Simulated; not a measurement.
The parent structure is ZrSiO₄ (space group I4_1/amd, No. 141).

```yaml
crystal:
  lattice:
    - [-3.30815, 3.30815, 2.98835]
    - [3.30815, -3.30815, 2.98835]
    - [3.30815, 3.30815, -2.98835]
  atoms:
    - { symbol: O, position: [0.13461, 0.31897, 0.81564] }
    - { symbol: O, position: [0.61539, 0.93103, 0.68436] }
    - { symbol: O, position: [0.24667, 0.93103, 0.31564] }
    - { symbol: O, position: [0.50333, 0.31897, 0.18436] }
    - { symbol: O, position: [0.68103, 0.86539, 0.18436] }
    - { symbol: O, position: [0.06897, 0.75333, 0.68436] }
    - { symbol: O, position: [0.06897, 0.38461, 0.31564] }
    - { symbol: O, position: [0.68103, 0.49667, 0.81564] }
    - { symbol: Si, position: [0.50000, 0.50000, 0.00000] }
    - { symbol: Si, position: [0.25000, 0.75000, 0.50000] }
    - { symbol: Zr, position: [0.75000, 0.25000, 0.50000] }
    - { symbol: Zr, position: [0.00000, 0.00000, 0.00000] }
```

Cartesian axes are those of the cell as printed.

Computed with Kohn–Sham DFT with the PBEsol functional, run with PAW and 420 eV plane waves, scalar-relativistic without spin-orbit coupling.

Base values:

| Quantity | Result |
|---|---|
| Pressure | 0.00 GPa |

Perturbation: the cell is stretched by 0.94 % along x with no lateral relaxation; the atoms relax in the strained cell.

Task: What does the calculation give for the pressure and energy relative to the base after the change?

Result: The pressure (mean of the normal stresses, compression positive) goes from zero to -1.86 GPa; the energy increases by 1.2 meV/atom.

Whether these cells are dynamically stable was not tested.
